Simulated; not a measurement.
## Ag2O, response to strain

Take Ag$_{2}$O (space group Pn-3m, No. 224; a = 4.7067 Å) as the base. Axes: x, y, z lie along the cube axes.

Strains are applied to the cell and any free atomic positions relax; under biaxial strain the out-of-plane vector relaxes too.

All numbers come from PBEsol/PAW, no spin-orbit coupling.

Notes on the quantities. energy relative to the base: free energy F; pressure: mean of the normal stresses, compression positive.

| variant | volume per atom | energy relative to the base | pressure |
|---|---|---|---|
| base | 17.38 Å³ | 0 meV/atom | 0.0 GPa |
| biaxial strain +0.60 %, plane normal [001], relaxed out of plane | 17.38 Å³ | 0.0 meV/atom | 0.0 GPa |
| biaxial strain +1.20 %, plane normal [001], relaxed out of plane | 17.38 Å³ | +0.1 meV/atom | -0.1 GPa |
| biaxial strain +1.80 %, plane normal [001], relaxed out of plane | 17.37 Å³ | +0.2 meV/atom | -0.1 GPa |
| biaxial strain +2.40 %, plane normal [001], relaxed out of plane | 17.36 Å³ | +0.4 meV/atom | -0.1 GPa |
| biaxial strain +3.00 %, plane normal [001], relaxed out of plane | 17.35 Å³ | +0.7 meV/atom | -0.1 GPa |

The mesh was chosen for an insulator and is coarse for the gapless case. Stability against distortions was not tested. No Hubbard U is applied, and correlation can decide whether such a compound is a metal. The final runs are not spin-polarised.
